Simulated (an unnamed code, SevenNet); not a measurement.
For HgSe (P3₂21, No. 154; start mp-1018722; the cinnabar structure, which HgSe takes under pressure; at ambient pressure it is zinc blende), the machine-learned potential SevenNet-0 (trained on PBE and PBE+U data) gives:

```
Quantity               Result
-------------------  --------
lattice constant a    4.419 Å
lattice parameter c  10.133 Å
```

What does LDA in the unnamed code (PAW) give for the same quantities?


- lattice constant a: 4.177 Å (shrinks by 5.5 %)
- lattice parameter c: 9.572 Å (falls by 5.5 %)

Changes are worked out from the printed values.

Unless a cell is named, each level is at its own relaxed cell (SevenNet-0 28.56, LDA 24.10 Å³/atom).

Levels without +SOC leave out spin–orbit coupling, which shifts energies and cells of such heavy elements.

Caveats: the relaxation could not lower the start's symmetry, so the cell can be a saddle point above a distorted one (SevenNet-0). The unnamed code's density-functional and Hartree–Fock values are scalar-relativistic unless marked +SOC, with PAW data made under PBE.

A start named mp-… is a Materials Project structure, which can be a computed phase never made.

The unnamed code is a program for electronic structure.
